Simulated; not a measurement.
Consider Fe$_{2}$O$_{3}$ in the corundum structure (space group R-3c, No. 167; a = 4.774 Å, c = 13.312 Å (hexagonal axes); ferromagnetic, with low-spin iron). Axes: x lies along a and z along c of the hexagonal cell.

Method: PBE/PAW, no SOC, earlier PAW set.

Base values:

The band gap is zero. The largest site moment comes out as 0.86 μB and the magnetic state comes out as ferromagnetic.

Perturbation: uniaxial stress, 3 GPa compression along z, with the cell and atoms free to relax against it.

**Question.** What does the calculation give for the energy relative to the base, band gap, largest site moment and magnetic state after the change?

**Answer.** The energy increases by 1.1 meV/atom; the band gap is still zero; the largest site moment is still 0.86 μB; the magnetic state is still ferromagnetic.

Load acts through the strain it causes; cell and atoms are relaxed under it. Beyond what the load breaks, stability against distortions was not tested. No Hubbard U is applied and the magnetic state is the run's own (Fe2O3 ferromagnetic); antiferromagnetic orders, which can fit in the same primitive cell, were not tried and can change the gap. In its common phase, real Fe2O3 is an antiferromagnetic insulator at low temperature with high-spin iron, so the values here belong to a different, low-spin metallic state.
